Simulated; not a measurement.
A geometry from early in the relaxation of the (0001) surface of wurtzite CdSe, Cd-terminated, CH3 on every top atom (bottom of the slab: 2 H on 4 bottom sites).

```xyz
50
Lattice="8.7657 0.0000 0.0000 -4.3828 7.5913 0.0000 0.0000 0.0000 32.0000" Properties=species:S:1:pos:R:3 pbc="T T T"
Se     2.1914     1.2652     9.6896
Se     6.5743     1.2652     9.6896
Se     0.0000     5.0609     9.6896
Se     4.3828     5.0609     9.6896
Cd     0.0000     2.5304    10.5785
Cd     4.3828     2.5304    10.5785
Cd    -2.1914     6.3261    10.5785
Cd     2.1914     6.3261    10.5785
Se     0.0000     2.5304    13.2669
Se     4.3828     2.5304    13.2669
Se    -2.1914     6.3261    13.2669
Se     2.1914     6.3261    13.2669
Cd     2.1914     1.2652    14.1558
Cd     6.5743     1.2652    14.1558
Cd     0.0000     5.0609    14.1558
Cd     4.3828     5.0609    14.1558
Se     2.1914     1.2652    16.8442
Se     6.5743     1.2652    16.8442
Se     0.0000     5.0609    16.8442
Se     4.3828     5.0609    16.8442
Cd     0.0000     2.5304    17.7331
Cd     4.3828     2.5304    17.7331
Cd    -2.1914     6.3261    17.7331
Cd     2.1914     6.3261    17.7331
Se     0.0000     2.5304    20.4215
Se     4.3828     2.5304    20.4215
Se    -2.1914     6.3261    20.4215
Se     2.1914     6.3261    20.4215
Cd     2.1914     1.2652    21.3104
Cd     6.5743     1.2652    21.3104
Cd     0.0000     5.0609    21.3104
Cd     4.3828     5.0609    21.3104
H      2.1914     1.2652     8.1196
H      4.3828     5.0609     8.1196
C      2.1914     1.2652    23.5104
H      3.2214     1.2652    23.8804
H      1.6764     2.1572    23.8804
H      1.6764     0.3732    23.8804
C      6.5743     1.2652    23.5104
H      7.6043     1.2652    23.8804
H      6.0592     2.1572    23.8804
H      6.0593     0.3732    23.8804
C      0.0000     5.0609    23.5104
H      1.0300     5.0609    23.8804
H     -0.5150     5.9529    23.8804
H     -0.5150     4.1688    23.8804
C      4.3828     5.0609    23.5104
H      5.4128     5.0609    23.8804
H      3.8678     5.9529    23.8804
H      3.8678     4.1688    23.8804
```

Set-up: 50 atoms, 15.8 Å thick at the start with caps and adatoms; mesh 3x3x1; 0.025 eV smearing; dipole correction on; one frame; no symmetry held; no spin (no spin-polarised run to compare, though such a face may carry moments), no spin-orbit, no U.

### Question
Which of the free atoms feel forces over three tenths of the largest with PBE, and what are they? Held atoms (counted from 1): 9, 10, 11, 12, 13, 14, 15, 16.

### Answer


| atom | Fx (eV/Å) | Fy | Fz |
|---|---|---|---|
| H33 | 0.01 | -0.01 | 1.47 |
| H34 | 0.01 | -0.01 | 1.47 |
| Se1 | -0.03 | 0.02 | -1.37 |
| Se4 | -0.03 | 0.02 | -1.37 |
| Cd6 | 0.89 | -0.51 | 0.08 |
| Cd7 | 0.89 | -0.51 | 0.08 |
| Cd5 | -0.86 | 0.50 | -0.07 |
| Cd8 | -0.86 | 0.50 | -0.07 |
| C35 | 0.00 | 0.00 | 0.62 |
| C39 | 0.00 | 0.00 | 0.62 |
| C43 | 0.00 | 0.00 | 0.62 |
| C47 | 0.00 | 0.00 | 0.62 |
